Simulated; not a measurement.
Structure of liquid or glassy (it is in mid-quench) Si$_{24}$O$_{47}$H$_{2}$ (periodic cell): The frame is taken from the quench, at a set temperature of 2320 K (mean kinetic temperature of the ramp that ends there 2306 K), run with the CHGNet potential and a short-range wall. O atoms were pushed apart under 1.9 Å during the dynamics, to hinder bonds among them. The volume is set by the preparation, not predicted. It is a model cell: composition and starting density were chosen by hand, and all elements were melted together. Formal charges leave 4 electrons over. The stretch lasted under a few ps.

```xyz
73
Lattice="10.4600 0.0000 0.0000 0.0000 10.4600 0.0000 0.0000 0.0000 10.4600" Properties=species:S:1:pos:R:3 pbc="T T T"
Si     5.1560     4.8878     4.6315
Si     0.7456     8.6295     8.9462
Si     0.2499     5.0652     1.0421
Si     6.2801     6.7203     0.7658
Si     8.0072     2.7017     4.3811
Si     7.0371     7.6282     4.7077
Si     2.3866     4.0692     3.1679
Si     8.7338     2.3182     1.3820
Si     3.8203     3.0256     6.7750
Si     7.3999    10.4484     5.4627
Si     2.6871     0.4083     5.2905
Si     5.1989     5.2387     9.5724
Si     6.2049     7.8126     7.8363
Si     8.9725     7.3014     2.4880
Si    10.2072     9.9591     1.3846
Si     3.1966     6.7297     8.2123
Si     7.3273     2.5847     9.3932
Si     4.8769     9.7157     1.3917
Si     6.2243     0.1307     9.3786
Si     4.8759     0.4787     7.0174
Si    10.3191     0.2112     6.5359
Si     9.4362     3.3010     7.2034
Si     0.4796     5.7736     8.2242
Si     2.5677     0.7742     2.3112
O      3.8729     5.4191     8.8020
O      2.8823     2.2037     5.7722
O      6.8576     9.3098     4.4184
O      9.7467     8.5078     1.8901
O      7.5928     6.6079     1.6683
O      3.3735     0.0283     3.8299
O      4.6966     0.3032     8.7176
O      6.1770    10.1390     6.6744
O      2.8818     3.3878     8.0265
O      0.4324     5.6398     9.9113
O      4.2816     4.3016     5.9036
O      5.4156     8.1317     0.9795
O      9.9925     6.1145     2.0129
O      6.0459     0.2900     0.5709
O      8.1957     3.4658     8.2925
O      0.8240     9.9681     7.7608
O      7.5190     1.0491     8.8666
O      7.3740     1.2686     4.4548
O      8.8286    10.0956     6.1990
O      7.5043     2.5876     0.4629
O      4.5896     7.5388     7.4118
O      5.9835     3.7264     9.3580
O      3.7518     4.6156     3.8592
O      2.6106     2.4003     2.7687
O      1.6855     4.4604     1.8310
O      0.7488     0.4192     4.9945
O     10.3973     7.2533     7.9686
O      8.5260     2.9630     2.8405
O      7.5095     7.7534     6.4306
O      0.0286     9.2776    10.3302
O      6.0881     3.5384     4.1340
O      5.1819     2.1705     6.9950
O      2.3637     8.0615     9.0223
O      0.1583     4.2417     7.6406
O      1.1601     0.1237     1.7679
O      6.5326     6.3876     9.5276
O      6.4567     8.9386     8.9892
O      8.7048     3.4486     5.5674
O      5.6780     6.5831     4.5539
O      1.9300     5.9489     7.3984
O      9.2413     0.7430     1.2450
O      3.3250    10.2744     1.1786
O      5.4047     5.4088     0.7865
O      9.7815     3.6702     0.9648
O      3.6231    10.0971     6.2816
O      9.8783     1.8528     7.0723
O      8.4011     6.9723     4.0527
H      2.0266     3.0733     7.8219
H      5.2915     2.8920     3.8570
```

Method: PBE, scalar-relativistic without spin-orbit coupling (plane waves to 420 eV, PAW). Sampling: the zone centre alone; Fermi-Dirac width 0.1 eV; no spin polarisation.

What static pressure (without the ions' kinetic part) does the frame have on this sampling and cutoff?

-3.03 GPa

Which atoms bear the largest forces, and how large is the r.m.s. force component?

Si12 (8.45 eV/Å along [0.79, -0.50, 0.35]), Si17 (6.64 eV/Å along [-0.33, 0.69, -0.64]), O70 (6.32 eV/Å along [0.39, -0.92, -0.08]), Si11 (6.12 eV/Å along [-0.51, 0.71, -0.48]), Si14 (5.93 eV/Å along [-0.42, -0.91, -0.02]), O49 (5.79 eV/Å along [-0.42, 0.51, -0.75]), Si16 (4.98 eV/Å along [-0.43, 0.73, -0.53]), Si8 (4.92 eV/Å along [0.86, 0.50, 0.07]). The r.m.s. component is 1.88 eV/Å.
